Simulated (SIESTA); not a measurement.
SIESTA run on ZnS (R3m, 2 atoms in the cell): self-consistent single point.

Level of theory: GGA PBE, numerical atomic orbitals TZP, PseudoDojo PBE standard norm-conserving potentials (rewritten from UPF to PSML) (SIESTA 5.4.2).

The change in words: lattice scaled by 0.98; kgrid.MonkhorstPack: 6 6 6 → 10 10 10. Reference geometry:
```xyz
2
Lattice="0.0000 2.7185 2.7185 2.7185 0.0000 2.7185 2.7185 2.7185 0.0000" Properties=species:S:1:pos:R:3 pbc="T T T"
Zn     0.0289     0.0289     0.0289
S      1.3593     1.3593     1.3593
```

Reference input (self-consistent single point, DFT, GGA PBE, numerical atomic orbitals TZP, PseudoDojo PBE standard norm-conserving potentials (rewritten from UPF to PSML)): XC.functional = GGA; XC.authors = PBE; potentials = PseudoDojo PBE standard; PAO.BasisSize = TZP; PAO.EnergyShift = 0.005 Ry; MeshCutoff = 300 Ry; kgrid.MonkhorstPack = 6 6 6; OccupationFunction = FD; ElectronicTemperature = 232.09 K; MaxSCFIterations = 150; SCF.Mixer.Method = Pulay; SCF.Mixer.Weight = 0.25. This run's input differs from it in these lines:

```diff
@@ -12,5 +12,5 @@
 %block LatticeVectors
-     0.000000000    2.718525000    2.718525000
-     2.718525000    0.000000000    2.718525000
-     2.718525000    2.718525000    0.000000000
+     0.000000000    2.664154000    2.664154000
+     2.664154000    0.000000000    2.664154000
+     2.664154000    2.664154000    0.000000000
 %endblock LatticeVectors
@@ -28,5 +28,5 @@
 %block kgrid.MonkhorstPack
-    6   0   0  0.0
-    0   6   0  0.0
-    0   0   6  0.0
+   10   0   0  0.0
+    0  10   0  0.0
+    0   0  10  0.0
 %endblock kgrid.MonkhorstPack
```

Output, abridged:

```
        iscf     Eharris(eV)        E_KS(eV)     FreeEng(eV)     dDmax    Ef(eV) dHmax(eV)
   scf:    1    -5943.525877    -5973.065560    -5973.065560  1.248158 -0.824604 30.309355
   scf:    2    -5995.084642    -5987.073631    -5987.073631  0.820931 -2.389552  6.588581
   scf:    3    -5987.961102    -5987.610797    -5987.610797  0.179048 -1.649263  1.793570
   scf:    4    -5987.644035    -5987.628274    -5987.628274  0.017321 -1.792241  1.302150
   scf:    5    -5987.653619    -5987.645927    -5987.645927  0.042854 -2.295188  0.080514
   [... 2 lines left out ...]
   scf:    8    -5987.646011    -5987.646010    -5987.646010  0.000502 -2.274429  0.000860
   scf:    9    -5987.646010    -5987.646010    -5987.646010  0.000033 -2.274644  0.000083
   scf:   10    -5987.646010    -5987.646010    -5987.646010  0.000013 -2.274671  0.000008
   scf:   11    -5987.646010    -5987.646010    -5987.646010  0.000002 -2.274670  0.000005
SCF Convergence by DM+H criterion
max |DM_out - DM_in|         :     0.0000015526
max |H_out - H_in|      (eV) :     0.0000053221
SCF cycle converged after 11 iterations

Using DM_out to compute the final energy and forces

siesta: E_KS(eV) =            -5987.6460

siesta: E_KS - E_eggbox =     -5987.6460

siesta: Atomic forces (eV/Ang):
     1   -0.241787   -0.241787   -0.241787
     2    0.238979    0.238979    0.238979
   Tot   -0.002808   -0.002808   -0.002809
   Max    0.241787
   Res    0.240387    sqrt( Sum f_i^2 / 3N )
   Max    0.241787    constrained

Stress tensor Voigt[x,y,z,yz,xz,xy] (kbar):      -69.58      -69.58      -69.58      -11.65      -11.65      -11.65
(Free)E + p*V (eV/cell)    -5986.0036
Target enthalpy (eV/cell)    -5987.6460

siesta: Program's energy decomposition (eV):
siesta: FreeEng =     -5987.646010

   [... lines left out ...]
siesta:    -0.043427   -0.007270   -0.007270
siesta:    -0.007270   -0.043427   -0.007270
siesta:    -0.007270   -0.007270   -0.043427

siesta: Cell volume =         37.818820 Ang**3

siesta: Pressure (static):
siesta:                Solid            Molecule  Units
siesta:           0.00047298          0.00038272  Ry/Bohr**3
siesta:           0.04342725          0.03514014  eV/Ang**3
siesta:          69.57812574         56.30071466  kBar
```

The run converged in 11 iterations. Against the reference run the free energy goes up by 29.5 meV/atom, the pressure goes from 1.64 to 6.96 GPa, the largest force goes from 0.360 to 0.419 eV/Å and the gap on the mesh goes from 2.260 to 2.600 eV.

The starting cell has typed, rounded lattice constants, without a prior relaxation at this level. Its lattice was rescaled by up to half a per cent. One atom was moved a little off its site on purpose. For this run, on top of that: lattice scaled by 0.98. Values carry the incompleteness of an atom-centred basis. With a pressure of about 7 GPa the cell is away from its equilibrium volume at this level.
